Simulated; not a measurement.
Start from WSe2 in the 2H-MoS2 type structure (space group P6_3/mmc, No. 194; a = 3.231 Å, c = 12.411 Å; layered, stacked along the Cartesian z axis).

The other end (x = 1) is MoSe2 (space group P6_3/mmc, No. 194; layered, stacked along the Cartesian z axis): 18.57 Å³/atom, gap 0.54 eV.

All numbers come from an electronic-structure code, PBEsol-D3(BJ), PAW, cutoff 420 eV, no spin-orbit coupling.

Modification: a fraction x = 0.5 of the W sites is given to Mo, ordered in a cell of 6 atoms (starting symmetry P-6m2) and fully relaxed.

Starting cell:

```xyz
6
Lattice="-1.6134 -2.7945 0.0000 -1.6134 2.7945 0.0000 0.0000 0.0000 -12.3971" Properties=species:S:1:pos:R:3 pbc="T T T"
W     -1.6134    -0.9315    -9.2978
Mo    -1.6134     0.9315    -3.0993
Se    -1.6134    -0.9315    -4.7785
Se    -1.6134     0.9315   -10.9770
Se    -1.6134     0.9315    -7.6186
Se    -1.6134    -0.9315    -1.4201
```

Task: How does this affect the gap character and mean first-shell distances?

Result: The gap character (in this cell's own zone, which can be folded) comes out as indirect, Γ → K–Γ (47 % along); the mean first-shell distances amounts to W–Se 2.511 Å (end compound 2.511 Å), Mo–Se 2.503 Å (end compound 2.503 Å).

These are small ordered cells, not random alloys; other orderings at the same x differ. Spin-orbit coupling, missing from the scalar runs, can matter with W. No phonon test of stability was made. Labels are those of the standard path for the cell's own space group.
